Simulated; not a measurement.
CoAgO2: pressure series

Take CoAgO$_{2}$ (space group P6_3/mmc, No. 194; non-magnetic; a cell from a computed database, its experimental status unchecked) as the base.

```cif
data_Ag2Co2O4
_chemical_formula_sum 'Co2 Ag2 O4'
_space_group_name_H-M_alt 'P 1'
_space_group_IT_number 1
_cell_length_a 2.84259
_cell_length_b 2.84259
_cell_length_c 12.24502
_cell_angle_alpha 90.000
_cell_angle_beta 90.000
_cell_angle_gamma 120.000
loop_
_space_group_symop_operation_xyz
  'x, y, z'
loop_
_atom_site_label
_atom_site_type_symbol
_atom_site_fract_x
_atom_site_fract_y
_atom_site_fract_z
_atom_site_occupancy
Co1 Co 0.00000 0.00000 0.00000 1
Co2 Co 0.00000 0.00000 0.50000 1
Ag1 Ag 0.66667 0.33333 0.75000 1
Ag2 Ag 0.33333 0.66667 0.25000 1
O1 O 0.66667 0.33333 0.57725 1
O2 O 0.33333 0.66667 0.42275 1
O3 O 0.33333 0.66667 0.07725 1
O4 O 0.66667 0.33333 0.92275 1
```

Cell and atoms are relaxed at each pressure.

All numbers come from PBEsol (plane waves to 420 eV, PAW, no SOC).

Candidates:
(a) pressure 7.5 GPa
(b) pressure 5 GPa
(c) pressure 0.7 GPa

Before the change:

| Quantity | Result |
|---|---|
| c/a ratio | 4.308 |

Question: Order them by c/a ratio, lowest first.

Answer: (c) pressure 0.7 GPa (4.309), (b) pressure 5 GPa (4.321), (a) pressure 7.5 GPa (4.328)

Load acts through the strain it causes; cell and atoms are relaxed under it. No phonon test of stability was made. Competing high-pressure phases were not computed. Seeded moments were not kept for the base. No Hubbard U is applied. All final runs are without spin polarisation.

The program is a first-principles code.
